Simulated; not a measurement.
Consider CdI₂ in the CdI2 type structure (space group P-3m1, No. 164; a = 4.242 Å, c = 6.825 Å; layered, stacked along the Cartesian z axis). Axes: x lies along a and z along c of the hexagonal cell.

(Cell as relaxed with PBE-D3(BJ).)

Levels (PAW, earlier PAW set): PBE-D3(BJ) (420 eV, spin-orbit coupling left out); PBEsol-D3(BJ) (420 eV, no SOC).

Each level relaxes its own structure.

| base | PBE-D3(BJ) | PBEsol-D3(BJ) |
|---|---|---|
| volume per atom | 35.46 Å³ | 32.62 Å³ |
| lattice parameter a | 424.2 pm | 415.3 pm |
| band gap | 2.30 eV | 2.17 eV |

Now apply this change: tensile biaxial strain of 4.29 % in the plane normal to [001], as in epitaxy on a mismatched substrate; the out-of-plane cell vector and the atoms relax.

| quantity | PBE-D3(BJ) | PBEsol-D3(BJ) |
|---|---|---|
| out-of-plane strain | -3.66 % | ___ |
| mean in-plane stress (compression positive) | -1.8 GPa | ___ |

Given the PBE-D3(BJ) results, estimate those of PBEsol-D3(BJ).


- out-of-plane strain, PBEsol-D3(BJ): -3.94 %
- mean in-plane stress (compression positive), PBEsol-D3(BJ): -2.0 GPa

PBE-D3(BJ)'s out-of-plane strain lies 0.28 % above PBEsol-D3(BJ)'s; PBE-D3(BJ)'s in-plane stress lies 0.2 GPa above PBEsol-D3(BJ)'s. Neither level is exact; PBEsol-D3(BJ) is the comparison here, not a measurement.

Spin-orbit coupling, missing from the scalar runs, can matter with I. No phonon test of stability was made.
